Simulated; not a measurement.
A geometry from early in the relaxation of a constructed model of the (110) surface of bcc Fe, ferromagnetic, a pseudomorphic layer of Ge in the host's stacking (bottom of the slab: a bare face, its two planes held).

```yaml
crystal:
  lattice:
    - [2.45146, 0.00000, 0.00000]
    - [-0.81715, 2.31126, 0.00000]
    - [0.00000, 0.00000, 28.50000]
  atoms:
    - { symbol: Fe, position: [0.50000, 0.50000, 0.28532] }
    - { symbol: Fe, position: [0.00000, 0.00000, 0.35556] }
    - { symbol: Fe, position: [0.50000, 0.50000, 0.42579] }
    - { symbol: Fe, position: [0.00000, 0.00000, 0.49602] }
    - { symbol: Fe, position: [0.50000, 0.50000, 0.56625] }
    - { symbol: Fe, position: [0.00000, 0.00000, 0.63648] }
    - { symbol: Ge, position: [0.50000, 0.50000, 0.71468] }
```

Set-up: 7 atoms, 12.2 Å thick at the start; mesh 16x16x1; 0.1 eV smearing; dipole correction on; one frame; symmetry of the start imposed; spin-polarised, no spin-orbit, no U.

Problem. Which of the free atoms feel forces over three tenths of the largest in PBE run with an electronic-structure code, and what are they? Held atoms (counted from 1): 1, 2.

Solution. 

```csv
atom,Fx (eV/Å),Fy,Fz
Fe6,0.00,0.00,0.37
Ge7,0.00,0.00,-0.37
```
